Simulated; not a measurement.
A stack in vacuum: 3 layers of Bi2Se3, started at antiparallel, shifted by (2/3,1/3) (facing atoms over hollows or bridges).

Method: PBE+D3(BJ) (plane waves to 420 eV, PAW). Spin–orbit coupling is left out; with elements this heavy it can move edges by tenths of an eV. Its k-point mesh 9×9×1, Fermi–Dirac width 0.01 eV. A dipole correction is on.

Problem. Predict its spacing and gap.

Solution. 
```
Item                                                                              Value
---------------------------------------------------------------------  ----------------
gap between facing atomic planes                                           2.65, 2.65 Å
step of the vacuum level across the stack (top less bottom)                    +0.05 eV
PBE gap over the mesh and listed points off it                          0.47 eV, direct
valence and conduction edges under the vacuum level of the lower face  5.48 and 5.01 eV
```
